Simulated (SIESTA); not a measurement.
SIESTA is run on Mg5ZnN4 (Pmmn, 20 atoms in the cell), and the run fails. The aim is a self-consistent single point with DFT, GGA PBEsol, numerical atomic orbitals DZP, PseudoDojo PBEsol standard norm-conserving potentials (rewritten from UPF to PSML).

Cell that was meant: a = 6.7593 Å, b = 7.1474 Å, c = 5.1834 Å, α = 90.00°, β = 90.00°, γ = 90.00°.

Part of the input:

```
     6.759340000    0.000000000    0.000000000
     0.000000000    7.147360000    0.000000000
     0.000000000    0.000000000    5.183380000
AtomicCoordinatesFormat      Bohr
%block AtomicCoordinatesAndAtomicSpecies
     3.226280463    4.063581510    7.352449454  1
     9.547020920    9.442971404    7.352449454  1
```

Output (repeated stretches shortened):

```
reinit: Reading from file input.fdf

reinit: System Name: Mg5ZnN4
reinit: System Label: Mg5ZnN4

ERROR

FDF module: fdf_bline: block_fdf structure not initialized

     File: fdf.F90
     Line:  2491
Note: The following floating-point exceptions are signalling: IEEE_INVALID_FLAG IEEE_OVERFLOW_FLAG
STOP Stopping Program
```

Question: Read the log: what does the program object to, and what is the fix?

Answer: The program objects to a block that it can't read properly: the block LatticeVectors has no end line. In SIESTA's input each %block needs its own %endblock. To fix it, close the block after the three lattice vectors. The program stopped before any SCF iteration.

The sound input it was made from differs as follows (other fixes are possible):
```diff
+%endblock LatticeVectors
```

With that input, the run converged in 13 iterations: free energy E − TS -29754.0964 eV; top of the valence band (on the code's own zero) -4.81 eV; gap on the k-point mesh 0.71 eV; pressure -2.74 GPa; largest force (vector length) 0.430 eV/Å (DFT, GGA PBEsol, numerical atomic orbitals DZP, PseudoDojo PBEsol standard norm-conserving potentials (rewritten from UPF to PSML)).

On the sound input: the starting cell comes from a database of computed structures (which also holds hypothetical and non-ambient phases and stackings), without a prior relaxation at this level. Values carry the incompleteness of an atom-centred basis.
